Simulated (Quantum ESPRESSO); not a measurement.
Quantum ESPRESSO 7.5, DFT, PBE, plane waves, SSSP 1.1.2 efficiency PBE: wurtzite ZnO, 4 atoms. Basis and mesh were picked for this test and aren't claimed converged.

```fortran
&CONTROL
  calculation = 'scf'
  pseudo_dir = './pseudo'
  outdir = './out'
  tprnfor = .true.
  tstress = .false.
/
&SYSTEM
  ibrav = 0
  nat = 4
  ntyp = 2
  ecutwfc = 45
  ecutrho = 360
  occupations = 'smearing'
  smearing = 'gaussian'
  degauss = 0.005
/
&ELECTRONS
  conv_thr = 4e-09
  diagonalization = 'rmm-davidson'
  diago_rmm_ndim = 6
/
ATOMIC_SPECIES
Zn 65.3800 Zn_pbe_v1.uspp.F.UPF
O 15.9990 O.pbe-n-kjpaw_psl.0.1.UPF
CELL_PARAMETERS angstrom
  3.250000000000   0.000000000000   0.000000000000
 -1.625000000000   2.814583000000   0.000000000000
  0.000000000000   0.000000000000   5.207000000000
ATOMIC_POSITIONS crystal
Zn   0.000000000000   0.000000000000   0.000000000000
Zn   0.333333000000   0.666667000000   0.500000000000
O   0.333333000000   0.666667000000   0.120142000000
O   0.000000000000   0.000000000000   0.620142000000
K_POINTS automatic
12 12 6 0 0 0
```

```bash
OMP_NUM_THREADS=1 mpirun -np 16 pw.x -nk 16 -in pw.in
```

The program reports k-points computed: 76, bands: 31, electrons: 52, G-vectors of the density: 37073, FFT grid: 45×45×60, symmetry operations: 12.

It runs on a single node (AMD EPYC (Zen 5), 96 cores on 1 socket, no SMT, 12 L3 cache groups; 94 cores' worth of CPU time may be used).

On 16 ranks this takes 4.4 s. Each time is the median wall time of two to five repeats, run one at a time on the otherwise empty machine; start-up is included. Unless noted, each process is bound to its own block of adjacent cores. The times hold for this build (conda-forge: Open MPI 5.0, OpenMP, OpenBLAS 0.3.34 (pthreads), FFTW, ScaLAPACK, ELPA). Scratch files lie in a memory file system.

### Question
What should be changed to get the same answer (within 1.0 meV/atom in energy, 10 meV/Å in forces (largest component)) sooner? Keep to 16 cores.

### Answer
One answer among several that fit: going from diagonalization = rmm-davidson, diago_rmm_ndim = 6, diago_david_ndim = 2 (default) to diagonalization = david (default), diago_rmm_ndim = 4 (default), diago_david_ndim = 3, one of the fastest of the measured ones that keep the result.

```diff
-  diagonalization = 'rmm-davidson'
-  diago_rmm_ndim = 6
+  diago_david_ndim = 3
```

Time: 4.4 s to 3.4 s (1.3× as fast). The largest move is in the rest of the band solver (c_bands and wfcinit less FFTs, projectors and diagonalisation: overlaps, rotations, waiting): 0.86 s to 0.32 s. SCF iterations go from 11 to 8. These two results differ by: energy equal as printed, forces (largest component) 0.062 meV/Å. Others tried: diago_david_ndim = 4, diagonalization = david (default), diago_rmm_ndim = 4 (default) (3.4 s); diago_david_ndim = 2 (default), diago_full_acc = true, diagonalization = david (default), diago_rmm_ndim = 4 (default) (3.5 s); diago_david_ndim = 2 (default), diago_thr_init = 1e-05, diagonalization = david (default), diago_rmm_ndim = 4 (default) (3.5 s); diago_david_ndim = 2 (default), diagonalization = david (default), diago_rmm_ndim = 4 (default) (3.6 s); diago_david_ndim = 2 (default), diagonalization = rmm-davidson, diago_rmm_ndim = 2 (4.0 s); diago_david_ndim = 2 (default), diagonalization = rmm-davidson, diago_rmm_ndim = 4 (default) (4.3 s); diago_david_ndim = 2 (default), diagonalization = rmm-davidson, diago_rmm_ndim = 4 (default), diago_rmm_conv = true (4.5 s); diago_david_ndim = 2 (default), diagonalization = paro, diago_rmm_ndim = 4 (default) (4.9 s); diago_david_ndim = 2 (default), diagonalization = cg, diago_rmm_ndim = 4 (default), diago_cg_maxiter = 5 (4.9 s); diago_david_ndim = 2 (default), diagonalization = cg, diago_rmm_ndim = 4 (default) (4.9 s); diago_david_ndim = 2 (default), diagonalization = rmm-paro, diago_rmm_ndim = 4 (default) (5.1 s).
